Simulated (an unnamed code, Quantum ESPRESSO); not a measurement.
# LuN (Fm-3m, 2 atoms in the cell) computed with different codes at matched settings

Self-consistent single point.

```
CELL_PARAMETERS angstrom
      0.00000     2.39079     2.39079
      2.39079     0.00000     2.39079
      2.39079     2.39079     0.00000
ATOMIC_POSITIONS crystal
  Lu 0.00000 0.00000 0.00000
  N  0.50000 0.50000 0.50000
```

Shared settings, as the unnamed code writes them: kpoints.mp_grid.grid = 8 8 8; magnetization.spin_orbit = true; scf.occupations.method = fermi_dirac; scf.occupations.width = 0.05 eV. Potentials and cutoffs stand in the table.

```json
[
 {"code": "unnamed code", "model": "LDA (PW92) with spin-orbit coupling, PAW files made with PBE", "pressure (GPa)": "-14.55", "cutoff": "default"},
 {"code": "Quantum ESPRESSO", "model": "LDA (PZ), spin-orbit coupling, PSlibrary fully relativistic PAW (LDA) pseudopotentials", "pressure (GPa)": "-17.20", "cutoff": "55 Ry"}
]
```

No clean gap comes from the unnamed code and Quantum ESPRESSO: levels at the Fermi energy touch, overlap or are partly filled at this smearing.

The spread over the programs that give each value: pressure within 2.65 GPa.

The unnamed code's pressure is given at a fixed set of plane waves, as the other plane-wave codes print theirs; with its correction for the finite basis it is -13.94 GPa (the shift of 0.61 GPa shows how far the cutoff is from converged). The same LDA comes in different parametrisations, which differ slightly. The potentials also differ in their valence: the unnamed code treats the filled 4f shell of Lu as valence (30 electrons in the cell), while the Quantum ESPRESSO file freezes it in the core (16 electrons), so the spread in pressure is not a difference between the codes alone.

The starting cell comes from a database of computed structures (which also holds hypothetical and non-ambient phases and stackings), without a prior relaxation at this level. Its lattice was rescaled by a random factor within 2.5 % of one.

Left out of this page: Elk and FLEUR (not drawn, or without a comparable value).

Keys are those of the unnamed code.
